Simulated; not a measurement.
Base system: MoTe2 in the 2H-MoS2 type structure (space group P6_3/mmc, No. 194; a = 3.4340 Å, c = 13.3303 Å; layered, stacked along the Cartesian z axis). Axes: x lies along a and z along c of the hexagonal cell.

The change: uniaxial strain ε_xx = +3.05 %, all other strain components held at zero, atoms relaxed at fixed cell.

Levels (PAW): PBEsol-D3(BJ) (420 eV, no SOC); r2SCAN (500 eV, spin-orbit coupling left out); HSE06 (420 eV, no SOC).

At the geometry relaxed with PBEsol-D3(BJ), these levels gave the following band gaps, in shuffled order: (a) 0.31 eV, (b) 0.52 eV, (c) 0.79 eV.

Question: Match each gap to its level.

Answer: (a) PBEsol-D3(BJ); (b) r2SCAN; (c) HSE06.

Single points use the geometry relaxed with PBEsol-D3(BJ). HSE06 was sampled on its mesh, a few special points and the semilocal edge points, so its gap is an upper bound. With Te present, leaving out spin-orbit coupling can change the band edges. No phonon test of stability was made. The program warned that a D3 coordination switch lies within reach, so dispersion energies are less smooth here.
